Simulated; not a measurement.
A computed series for CoTe2: pressure series

Take CoTe2 (space group Pnnm, No. 58; a = 5.2586 Å, b = 6.1918 Å, c = 3.8619 Å; non-magnetic) as the base.

Cell and atoms are relaxed at each pressure.

Calculations: PBEsol/PAW, no SOC.

Notes on the quantities. enthalpy: H = E + PV relative to the base's energy.

```
case                   enthalpy     density  shortest interatomic distance
----------------  -------------  ----------  -----------------------------
base                          –  8.30 g/cm³                        2.537 Å
pressure 0.3 GPa  +0.04 eV/atom  8.32 g/cm³                        2.534 Å
pressure 0.7 GPa  +0.09 eV/atom  8.35 g/cm³                        2.531 Å
pressure 1.5 GPa  +0.19 eV/atom  8.42 g/cm³                        2.523 Å
pressure 3 GPa    +0.39 eV/atom  8.53 g/cm³                        2.511 Å
pressure 5 GPa    +0.64 eV/atom  8.67 g/cm³                        2.496 Å
pressure 7.5 GPa  +0.95 eV/atom  8.84 g/cm³                        2.479 Å
pressure 10 GPa   +1.25 eV/atom  9.00 g/cm³                        2.463 Å
```

Load acts through the strain it causes; cell and atoms are relaxed under it. No phonon test of stability was made. Competing high-pressure phases were not computed. Starting moments died away, wholly or in part, for the base; another magnetic solution may exist. All final runs are without spin polarisation.
